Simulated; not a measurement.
Band gap of BeH2 (Ibam, No. 72) at several levels of theory

No measured value is used here.

```json
[
 {"level (code)": "LDA", "value (eV)": "4.70", "cell (Å³/atom)": "6.98"},
 {"level (code)": "PBEsol", "value (eV)": "4.85", "cell (Å³/atom)": "7.32"},
 {"level (code)": "r²SCAN", "value (eV)": "6.00", "cell (Å³/atom)": "7.79"},
 {"level (code)": "r²SCAN-D4", "value (eV)": "5.98", "cell (Å³/atom)": "7.62"},
 {"level (code)": "r²SCAN+rVV10", "value (eV)": "5.90", "cell (Å³/atom)": "7.65"},
 {"level (code)": "HSE06", "value (eV)": "6.72", "cell (Å³/atom)": "7.79"}
]
```

Computed values are for a static lattice.  LDA, PBEsol, r²SCAN, r²SCAN-D4, r²SCAN+rVV10, HSE06: the gap is read on the k mesh or supercell of the run alone and can be too large. LDA, PBEsol, r²SCAN, r²SCAN-D4, r²SCAN+rVV10: the relaxation could not lower the start's symmetry, so the cell can be a saddle point above a distorted one. r²SCAN-D4: an interatomic distance lies near a switch of the dispersion term, which can move the cell. Values are at the level's own equilibrium cell; HSE06 at the r²SCAN cell. K meshes differ between the levels. The program's density-functional and Hartree–Fock values are scalar-relativistic unless marked +SOC, with PAW data made under PBE.

The program is a code for electronic structure.
